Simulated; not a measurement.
Checking a run of the program on the (110) slab of PbS (cut from a parent of space group no. 225; 16 atoms in the cell). The aim is a self-consistent single point with DFT, PBE, plane waves, PAW files.

Cell that was meant: a = 6.0612 Å, b = 8.5718 Å, c = 16.3003 Å, α = 90.00°, β = 90.00°, γ = 90.00°.

Part of the input:

Input:
```yaml
    - { symbol: S, position: [0.50000000, 0.62500000, 0.69325700] }
    - { symbol: S, position: [0.50000000, 0.12500000, 0.69325700] }
    - { symbol: S, position: [0.00000000, 0.87500000, 0.56441900] }
basis:
  ecutwfc: 65.0
kpoints:
  mp_grid: { grid: [3, 2, 1] }
hamiltonian:
```

The program printed (abridged):

```
   [... lines left out ...]
Bands: 96, of which v1, the nominal top of the filled ones, is band 80 counted from 1 (79 counted from 0)
Symmetry: 8 space group operations
k-points: 4 of 6
Initial density: superposition of atomic densities (neutral atoms: chi_scale 0, normalization atom)
Initial wavefunctions: pseudopotential atomic-orbital guess
Eigensolver: davidson
Functional: x = pbe(κ = 0.804, μ = 0.2195149727645171), c = pbe(β = 0.06672455060314922)
SCF iter   1: F=—  HF=-100839.792416 eV  |F-HF|=—  |Δ(HF+E_count)|=         —  Δρ=4.98e-1  dr2=2.84e3  ethr=3.10e-3  p=0.000 e·Å  D=4.04e-14 V/Å  ΔV_dip=-0.00 eV  dr2_dipole=7.96e-7  V_vac-E_F(+/−)=0.22/0.24 eV  ⟨swp⟩=7.5  Hψ=1950  notcnv=0
all-band conjugate gradients solve this SCF's bands
efield: sawtooth ramp at fractional position 0.9500 (placed from the atoms, in the widest stretch of the axis that holds none …
   [... lines left out ...]
WARN: efield: at this solve's end the planar-averaged density reaches 2.00e-3 e/Å³ inside the ramp window [0.8887, 0.1113] (bound 1e-5 e/Å³) …
SCF 1 converged in 24 iterations: F = -99484.436019 eV  dr2 = 7.36e-9
Stability not checked (fill_not_monotonic)
Free energy (F): -99484.436019 eV
Internal energy: -99484.431835 eV  (E = F + TS)
E sigma→0 (E₀):  -99484.434973 eV
Entropy (-TS):   -0.004184 eV (-0.262 meV/atom)
Fermi energy:    0.949753 eV
Dipole field:    D = 0.000008 V/Å  (p = 0.000035 e·Å, saw-weighted, corrected)
Work function:   Φ+ = withheld (plateau slope 7.3e-1 eV/Å)   Φ− = withheld (plateau slope 4.6e-1 eV/Å)
   [... lines left out ...]
Levels:          The Fermi level and band energies are counted from a zero that moves with the ramp; work functions are not
   [... lines left out ...]
  atom  11  S      0.00000000    -0.00000000    -1.68401854
  atom  12  S     -0.00000000    -0.00000000     2.62808113
  atom  13  S     -0.00000000     0.00000000     1.68400365
  atom  14  S      0.00000000     0.00000000    -2.62809526
  atom  15  S      0.00000000     0.00000000    -2.62809526
  atom  16  S     -0.00000000     0.00000000     1.68400365
```

Task: Can these results be used? Check the input.

Result: The run is not sound. The fault is a basis or grid far too coarse for these potentials. The error of an incomplete plane-wave basis or grid does not cancel at such settings. To fix it, restore the cutoff that the potentials need and check convergence. The run converged in 24 iterations without an error; against the sound input the free energy goes up by 188 eV/atom, the largest force goes from 1.114 to 2.628 eV/Å and no clean gap remains on the mesh (levels overlap or are partly filled), against 1.32 eV before.

The sound input it was made from differs as follows (other fixes are possible):
```diff
-basis:
-  ecutwfc: 65.0
```

With that input, the run converged in 11 iterations: free energy E − TS (on the zero of these files) -102492.9127 eV; gap on the k-point mesh 1.32 eV; largest force (vector length) 1.114 eV/Å (DFT, PBE, plane waves, PAW files).

On the sound input: the starting cell has typed, rounded lattice constants, without a prior relaxation at this level. The slab is cut from that crystal, and its faces are unrelaxed. Its lattice was rescaled in the plane by a random factor within 2.5 % of one. Spin-orbit coupling is off. Spin polarisation is off, though cut faces can carry moments; a gap of a slab can lie between surface states. Forces in this geometry exceed 1 eV/Å.
